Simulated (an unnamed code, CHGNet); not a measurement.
For PbF4 (I4/mmm, No. 139), the machine-learned potential CHGNet 0.3.0 (trained on PBE and PBE+U data) gives:

```
Quantity             Result
------------------  -------
lattice constant a  4.368 Å
c axis length       8.295 Å
```

What does r²SCAN (unnamed code, plane waves, PAW) give for the same quantities?


- lattice constant a: 4.295 Å (drops by 1.7 %)
- lattice parameter c: 7.961 Å (drops by 4.0 %)

Changes are worked out from the printed values.

Unless a cell is named, each level is at its own relaxed cell (CHGNet 0.3.0 15.83, r²SCAN 14.68 Å³/atom).

Levels without +SOC leave out spin–orbit coupling, which shifts energies and cells of such heavy elements.

The unnamed code's density-functional and Hartree–Fock values are scalar-relativistic unless marked +SOC, with PAW data made under PBE.
